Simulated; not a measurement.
A 96-atom cell of N on the O site in monoclinic HfO2, charge +1, off equilibrium (a step of a relaxation). All values below come from PBE, PAW (plane waves to 420 eV). 2×2×2 shifted k-points, spin-polarised from a moment of 2 μB. The relaxation began from the geometry relaxed at the charge before, with small random moves.

```
96
Lattice="10.323 0.000 0.003 0.000 10.424 0.000 -1.800 0.000 10.552" Properties=species:S:1:pos:R:3 pbc="T T T"
Hf     1.272     0.234     1.090
Hf     0.853     2.397     3.736
Hf     3.475     2.831     1.533
Hf     3.033     4.996     4.173
N     -0.436     0.870     4.442
O      0.099     1.755     1.806
O      1.471     3.864     5.152
O      1.909     3.973     2.495
O      2.402     1.265     2.724
O      2.821     1.340     0.113
O      4.227     3.495     3.437
O      4.675     4.320     0.797
Hf     0.347     0.195     6.369
Hf    -0.115     2.388     9.005
Hf     2.572     2.828     6.812
Hf     2.125     4.983     9.453
O     -1.306     0.885     9.726
O     -0.896     1.708     7.063
O      0.539     3.868    10.421
O      0.986     3.944     7.781
O      1.469     1.258     8.033
O      1.986     1.353     5.410
O      3.322     3.496     8.720
O      3.773     4.322     6.082
Hf     1.235     5.451     1.097
Hf     0.786     7.569     3.725
Hf     3.467     8.048     1.540
Hf     3.020    10.234     4.153
O     -0.420     6.104     4.474
O      0.026     6.940     1.835
O      1.440     9.066     5.159
O      1.904     9.176     2.545
O      2.363     6.493     2.764
O      2.821     6.550     0.124
O      4.223     8.705     3.445
O      4.673     9.537     0.807
Hf     0.336     5.437     6.371
Hf    -0.118     7.590     9.014
Hf     2.571     8.046     6.824
Hf     2.121    10.200     9.458
O     -1.317     6.098     9.756
O     -0.873     6.922     7.117
O      0.534     9.089    10.436
O      0.987     9.140     7.798
O      1.473     6.474     8.039
O      1.915     6.564     5.402
O      3.325     8.713     8.719
O      3.766     9.531     6.081
Hf     6.392     0.231     1.098
Hf     5.937     2.385     3.730
Hf     8.611     2.839     1.532
Hf     8.188     4.991     4.180
O      4.757     0.888     4.475
O      5.186     1.715     1.833
O      6.597     3.870     5.159
O      7.058     3.951     2.520
O      7.529     1.274     2.776
O      7.986     1.344     0.127
O      9.407     3.515     3.433
O      9.830     4.330     0.820
Hf     5.490     0.215     6.378
Hf     5.050     2.384     9.014
Hf     7.698     2.848     6.796
Hf     7.289     4.981     9.458
O      3.845     0.886     9.751
O      4.295     1.720     7.113
O      5.703     3.874    10.436
O      6.149     3.946     7.799
O      6.630     1.262     8.040
O      7.068     1.355     5.373
O      8.480     3.487     8.718
O      8.940     4.305     6.111
Hf     6.396     5.441     1.102
Hf     5.938     7.591     3.736
Hf     8.631     8.053     1.541
Hf     8.101    10.160     4.176
O      4.747     6.102     4.485
O      5.188     6.925     1.842
O      6.557     9.057     5.182
O      7.035     9.151     2.517
O      7.535     6.485     2.763
O      7.985     6.552     0.126
O      9.357     8.730     3.465
O      9.837     9.549     0.813
Hf     5.487     5.434     6.383
Hf     5.050     7.595     9.023
Hf     7.726     8.034     6.829
Hf     7.287    10.197     9.451
O      3.844     6.109     9.756
O      4.292     6.931     7.115
O      5.703     9.083    10.436
O      6.149     9.161     7.810
O      6.622     6.466     8.046
O      7.083     6.540     5.409
O      8.477     8.698     8.733
O      8.896     9.533     6.079
```

Task: Which atoms (counted from 1) feel the largest forces, and how much energy is released by the end of this relaxation?

Result: 
| atom | Fx | Fy | Fz | size (eV/Å) |
|---|---|---|---|---|
| Hf2 | 0.19 | 1.19 | -0.60 | 1.35 |
| Hf13 | 0.01 | -0.30 | 1.17 | 1.21 |
| Hf28 | 0.55 | -0.90 | 0.45 | 1.14 |
| O22 | -0.74 | -0.51 | -0.52 | 1.04 |
| N5 | -0.06 | 0.49 | -0.71 | 0.86 |
| O59 | 0.42 | -0.59 | 0.25 | 0.77 |
Relaxation lowers the energy by 0.54 eV.
